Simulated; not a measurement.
**How far PBE and PBEsol part for RhSi**

Start from RhSi (space group Pnma, No. 62; a = 5.583 Å, b = 3.106 Å, c = 6.420 Å; a cell from a computed database, its experimental status unchecked).

(Cell as relaxed with PBE.)

Levels (PAW): PBE (420 eV, scalar-relativistic without spin-orbit coupling); PBEsol (420 eV, no spin-orbit coupling).

Each level relaxes its own structure.

| quantity | PBE | PBEsol |
|---|---|---|
| volume per atom | 13.92 Å³ | (withheld) |
| space group | Pnma (No. 62) | (withheld) |
| band gap | zero | (withheld) |

Task: Given the PBE results, estimate those of PBEsol.

Result: 
- volume per atom, PBEsol: 13.49 Å³
- space group, PBEsol: Pnma (No. 62)
- band gap, PBEsol: zero

PBE's volume per atom lies 0.421 Å³ above PBEsol's (3.1 %); the two agree on the space group and band gap. Neither level is exact; PBEsol is the comparison here, not a measurement.

Stability against distortions was not tested. All final runs are without spin polarisation. The zero or small gap of RhSi can change with the level of theory.
